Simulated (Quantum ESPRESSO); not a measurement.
Short convergence ladders for InSb (R3m, 2 atoms in the cell)

```
CELL_PARAMETERS angstrom
      0.00000     3.23028     3.23028
      3.23028     0.00000     3.23028
      3.23028     3.23028     0.00000
ATOMIC_POSITIONS crystal
  In 0.00447 0.00447 0.00447
  Sb 0.25000 0.25000 0.25000
```

Base method: LDA (PZ), GBRV 1.5 ultrasoft (LDA) pseudopotentials (plane waves; Quantum ESPRESSO 7.5).

Base settings: ecutwfc = 40 Ry; ecutrho = 200 Ry; occupations = smearing; smearing = fermi-dirac; degauss = 0.000734986 Ry; potentials = {In: in_lda_v1.4.uspp.F.UPF, Sb: sb_lda_v1.4.uspp.F.UPF}; K_POINTS = automatic 5 5 5 0 0 0; conv_thr = 1e-11 Ry.

The count of work is k-points × plane waves × bands × iterations; it is no time. 

**The k-point mesh at a smearing width of 0.02 eV**

In this ladder: degauss = 0.00147 Ry.

Only quantities that move along the ladder and can be compared are tabulated.

```csv
K_POINTS,free energy less the last step's (meV/atom),pressure (GPa),largest difference of a force vector from the last step's (eV/Å),count of work / last
automatic 3 3 3 0 0 0,247.79,0.97,0.069,0.021
automatic 5 5 5 0 0 0,29.36,-0.47,0.013,0.066
automatic 7 7 7 0 0 0,5.59,-0.62,0.004,0.15
automatic 10 10 10 0 0 0,0.69,-0.65,0.001,0.40
automatic 14 14 14 0 0 0,0.00,-0.65,0.000,1.0
```

Coarsest K_POINTS that holds the pressure within 0.1 GPa of the last step, with all finer ones: automatic 7 7 7 0 0 0, at 0.15 of the last step's count of work; the step before is off by 0.18 GPa.

Coarsest K_POINTS that holds the free energy within 5 meV/atom of the last step, with all finer ones: automatic 10 10 10 0 0 0, at 0.40 of the last step's count of work; the step before is off by 5.6 meV/atom.

Coarsest K_POINTS that holds the forces within 0.005 eV/Å of the last step, with all finer ones: automatic 7 7 7 0 0 0, at 0.15 of the last step's count of work; the step before is off by 0.013 eV/Å.

**The width of Fermi-Dirac smearing**

In this ladder: K_POINTS = automatic 8 8 8 0 0 0.

Narrow widths need finer meshes than wide ones, so the last steps can hold mesh noise.

Only quantities that move along the ladder and can be compared are tabulated; pressure and forces are left out, as mesh noise rules them at narrow widths.

```csv
degauss,free energy less the last step's (meV/atom),energy extrapolated to zero width less the last step's (meV/atom)
0.073499 Ry,-575.40,176.38
0.036749 Ry,-76.19,45.24
0.02205 Ry,-13.87,8.98
0.0073499 Ry,0.00,0.00
```

Widest degauss that holds the free energy within 5 meV/atom: not settled: the last two steps still differ by 14 meV/atom, over half the tolerance, so the ladder does not show it.

Widest degauss that holds the energy extrapolated to zero width within 2 meV/atom: not settled: the last two steps still differ by 9.0 meV/atom, over half the tolerance, so the ladder does not show it.

**The SCF threshold**

The mesh stays at the base's, so the ladder's end is converged at best in this setting alone.

Only quantities that move along the ladder and can be compared are tabulated.

```csv
conv_thr,free energy less the last step's (meV/atom),pressure (GPa),largest difference of a force vector from the last step's (eV/Å),count of work / last
0.0073 Ry,5.59,7.76,0.019,0.33
7.3e-05 Ry,0.00,-0.67,0.000,0.50
7.3e-07 Ry,0.00,-0.67,0.000,0.50
7.3e-09 Ry,0.00,-0.50,0.000,0.67
1e-11 Ry,0.00,-0.47,0.000,0.92
7.3e-12 Ry,0.00,-0.47,0.000,0.92
7.3e-14 Ry,0.00,-0.47,0.000,1.0
```

Coarsest conv_thr that holds the pressure within 1 GPa of the last step, with all finer ones: 7.3e-05 Ry; the step before is off by 8.2 GPa.

Coarsest conv_thr that holds the forces within 0.01 eV/Å of the last step, with all finer ones: 7.3e-05 Ry; the step before is off by 0.019 eV/Å.

Coarsest conv_thr that holds the free energy within 0.5 meV/atom of the last step, with all finer ones: 7.3e-05 Ry; the step before is off by 5.6 meV/atom.

On the base run: the starting cell has typed, rounded lattice constants, without a prior relaxation at this level. Its lattice was rescaled by up to half a per cent. One atom was moved a little off its site on purpose. The run gives no clean gap (levels at the Fermi energy touch, overlap or are partly filled at this smearing), which alone does not show that the compound is a metal.

Left out of this page: 2 runs of the series outside the window shown, repeating another row's setting, or not comparable.
